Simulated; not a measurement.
Step 2 of the relaxation of Ti on the Ga site in zinc-blende GaSb, charge 0: positions (Å) and forces (eV/Å). The numbers are results of PBE, PAW (plane waves to 420 eV), not measurements. 2×2×2 shifted k-points, spin-polarised from a moment of 1 μB. The relaxation began from host sites, with small random moves. Other starts of this defect can end lower.

```
64
Lattice="12.4252 0.0000 0.0000 0.0000 0.0000 -12.4252 0.0000 12.4252 0.0000" Properties=species:S:1:pos:R:3:forces:R:3 pbc="T T T"
Ti     0.0446     0.0667     0.0540   -0.8959   -1.1561   -0.7283
Ga    -0.0020     3.1263    -3.1316   -0.0925   -0.0253    0.0658
Ga     3.1184     3.1129     0.0204   -0.0260   -0.1180   -0.0765
Ga     3.1472    -0.0021    -3.1431   -0.0340   -0.1480    0.1588
Sb     1.5566     4.6496    -1.5540   -0.0175    0.0027    0.0121
Sb     1.5634     1.5480    -4.6518   -0.0439    0.0315   -0.0806
Sb     4.6799     1.5522    -1.5568   -0.0660    0.0552    0.0001
Sb     4.6680     4.6536    -4.6603   -0.0711    0.0414   -0.0562
Ga     0.0015     6.1996    -0.0002   -0.0567    0.0104   -0.0791
Ga    -0.0154     9.2950    -3.1388   -0.0227    0.0841    0.1311
Ga     3.1574     9.2784    -0.0149   -0.0961    0.1565   -0.0773
Ga     3.1026     6.1973    -3.1115    0.0358   -0.0278    0.0295
Sb     1.5769    10.8474    -1.5781    0.0048    0.1500    0.1221
Sb     1.5743     7.7630    -4.6614   -0.0883   -0.0160   -0.0784
Sb     4.6885     7.7292    -1.5778   -0.0231    0.0697    0.0575
Sb     4.6943    10.8626    -4.6887   -0.1188    0.0263    0.0308
Ga     0.0003     0.0021    -6.2099    0.0411    0.0259   -0.0180
Ga    -0.0023     3.1183    -9.3068   -0.1013   -0.0033    0.0780
Ga     3.1196     3.0992    -6.2127   -0.0674    0.0130    0.0303
Ga     3.1355     0.0248    -9.3068    0.0631   -0.0080   -0.0631
Sb     1.5609     4.6680    -7.7561    0.0617   -0.0658   -0.0857
Sb     1.5247     1.5280   -10.8708    0.8604    0.7799    0.6515
Sb     4.6976     1.5670    -7.7523   -0.1702    0.0194   -0.0867
Sb     4.6692     4.6799   -10.8914   -0.0252   -0.1112    0.1786
Ga     0.0076     6.2267    -6.2240   -0.0330    0.0523    0.0140
Ga     0.0214     9.2981    -9.3028    0.0909   -0.0942    0.0785
Ga     3.1017     9.3198    -6.2317    0.0198    0.1156    0.0303
Ga     3.1103     6.2184    -9.3274   -0.0161    0.0234    0.0019
Sb     1.5665    10.9024    -7.7815   -0.0485   -0.1492    0.0934
Sb     1.5575     7.7533   -10.9005    0.0377    0.0611    0.1380
Sb     4.6617     7.7750    -7.7659   -0.0446   -0.1284   -0.0190
Sb     4.6788    10.8754   -10.8731   -0.0562   -0.0610    0.0043
Ga     6.2285     0.0015    -0.0002   -0.0030   -0.0219   -0.0396
Ga     6.2205     3.1144    -3.1244   -0.0163   -0.1068    0.0669
Ga     9.2776     3.1243    -0.0046   -0.0757    0.0774    0.0539
Ga     9.2845     0.0299    -3.1220    0.2137   -0.0516    0.1174
Sb     7.7449     4.6798    -1.5705    0.1092   -0.1062    0.0154
Sb     7.7599     1.5487    -4.6875   -0.0380    0.1651    0.0776
Sb    10.8307     1.5990    -1.5246    0.1394   -0.1583   -0.2301
Sb    10.8670     4.6854    -4.6882   -0.0060   -0.1202    0.0921
Ga     6.2243     6.1982    -0.0045   -0.0766    0.0561   -0.0803
Ga     6.2217     9.3084    -3.1170   -0.0265    0.0386    0.0127
Ga     9.2774     9.2983     0.0275    0.1410    0.0991    0.0145
Ga     9.3152     6.2171    -3.1110    0.0495    0.0808    0.0053
Sb     7.7671    10.8659    -1.5709   -0.0060    0.0199    0.1213
Sb     7.7630     7.7735    -4.6714    0.0445   -0.1127    0.0226
Sb    10.8570     7.7676    -1.5324    0.0433   -0.0198   -0.0896
Sb    10.8614    10.8892    -4.6716    0.0129   -0.0399    0.1139
Ga     6.2209     0.0140    -6.2216   -0.0575   -0.1138    0.0641
Ga     6.2138     3.1215    -9.3173   -0.0190    0.1138   -0.0183
Ga     9.3110     3.1051    -6.2240    0.0937    0.0414    0.0010
Ga     9.2654    -0.0132    -9.2835    0.1588   -0.0565   -0.0609
Sb     7.7733     4.6758    -7.7671   -0.0892   -0.1187    0.0233
Sb     7.7479     1.5628   -10.8498    0.0855   -0.0510   -0.1076
Sb    10.8597     1.5394    -7.7604    0.0377    0.0648   -0.0626
Sb    10.8638     4.6522   -10.8805    0.0257   -0.0104    0.0162
Ga     6.2094     6.2078    -6.2154   -0.0051    0.0736    0.0024
Ga     6.2163     9.3065    -9.3137   -0.0250    0.0674   -0.0401
Ga     9.3174     9.3204    -6.2088    0.0212    0.0355   -0.0232
Ga     9.3133     6.1941    -9.3250    0.1118    0.0658   -0.0151
Sb     7.7353    10.8655    -7.7359    0.0741   -0.0655   -0.0948
Sb     7.7429     7.7265   -10.8655    0.0289    0.1183    0.0274
Sb    10.8565     7.7630    -7.7710    0.0902   -0.0157    0.0196
Sb    10.8536    10.8135   -10.7863   -0.0368    0.4459   -0.4630
```

The cell's energy here lies 0.20 eV above the relaxed end, reached after 5 steps.
